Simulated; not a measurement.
Structures of equal composition on the (111)B surface of zinc-blende GaAs (As plane on top): 2x2 O adatom at H3; 2x2 O adatom at T4. The slabs share one bottom face, and each structure is named by its start. These are constructed structures in small cells; real faces may alloy, dewet or reconstruct in larger ones, and not all known structures of the face are among them. Slabs of about 14 Å, Fermi-Dirac smearing of 0.025 eV. Bottom of the slabs: H caps. Relaxed from the named starts with such symmetry as they have, on meshes of like density; energies extrapolated to zero smearing; spin only where a row says so; no spin-orbit coupling, no U. Brackets mark spin-polarised runs, whose order is one that fits the cell. Where a second, spin-polarised start was run, the lower counts.

Method: PBE (plane waves to 420 eV, PAW).

Q: Order them by energy per 1x1 cell (lowest first) at the level PBE.

A: 2x2 O adatom at T4 (0.000 eV (2 As–O bonds formed) [spin, 0.3 μB a cell], no gap on the mesh), 2x2 O adatom at H3 (0.125 eV (1 As–Ga bonds broke) [spin start, no net moment], no gap on the mesh)
